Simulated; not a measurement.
CdTe under load (space group R3m), r2SCAN with spin-orbit coupling, rigid bands. Condition of this run: biaxial stress in (111) of -0.5 GPa (compression positive) (the target of the relaxation). Band gap 0.95 eV, N_c = 7.31e17 cm⁻³ and N_v = 9.55e18 cm⁻³ at 300 K, direction-averaged conductivity masses of 0.0979 mₑ (electrons) and 0.501 mₑ (holes). Take k_BT = 0.02585 eV.

**Question.** Find the intrinsic carrier density and the intrinsic Fermi level.

**Answer.** n_i = √(N_c N_v) exp(−E_g/2k_BT) = 2.64e18 × exp(−18.37) = 2.8e10 cm⁻³. The level lies (k_BT/2) ln(N_v/N_c) = 33 meV from mid-gap (positive towards the conduction band). Each 0.1 eV added to the gap lowers n_i by a factor of 6.9.

**Question.** What built-in voltage has an abrupt junction with N_A = 1e17 and N_D = 1e17 cm⁻³, all dopants ionised?

**Answer.** V_bi = E_g/e − (k_BT/e) ln(N_c N_v/(N_A N_D)) = 0.95 − 0.02585 × 6.55 = 0.78 V, for the computed gap.

**Question.** What thermal injection velocity √(2k_BT/πm) limits a ballistic channel?

**Answer.** 1.72e7 cm/s for electrons and 7.60e6 cm/s for holes, a ratio of √(m_h/m_e) = 2.26, for dilute carriers and the averaged masses. Under this load holes are lighter along [111] than in the (111) plane, so their velocity depends on the channel's direction.

Rigid bands with the computed gap; masses take one relaxation time for all states. Geometry: cell and atoms relaxed with PBEsol.
